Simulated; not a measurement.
Si (diamond structure), cut as tetrahedron, with an atom at its centre and full tetrahedral symmetry, 51 atoms under the ending, 1.26 nm across, F-ended

All values below come from PBE (plane waves to 420 eV, PAW).

k-points: zone centre alone; occupations: Fermi-Dirac, 0.020 eV; spin polarisation not allowed. Scalar-relativistic, no spin-orbit coupling.

 The relaxation kept the symmetry of its start, so a lower minimum of less symmetry isn't excluded.

Levels round the gap, from the highest filled one. The participation number counts the atoms that a level spreads over, the last column its weight on the outer atoms and the ending.

```tsv
level	E (eV)	participation number	weight
filled, level 277	___	60	0.60
filled, level 278	-0.52	60	0.60
filled, level 279	-0.52	60	0.60
filled, level 280	-0.38	60	0.65
filled, level 281	-0.38	60	0.65
filled, level 282	0.00	50	0.65
filled, level 283	0.00	50	0.65
filled, level 284	0.00	50	0.65
empty, level 285	___	39	0.65
empty, level 286	2.23	54	0.72
empty, level 287	2.63	38	0.65
empty, level 288	2.63	38	0.65
empty, level 289	2.63	38	0.65
empty, level 290	2.73	51	0.77
empty, level 291	2.73	51	0.77
empty, level 292	___	51	0.77
```

Problem. Some entries are withheld; supply them.

Solution. 
- empty, level 285, E (eV): 2.22
- empty, level 292, E (eV): 2.73
- filled, level 277, E (eV): -0.52
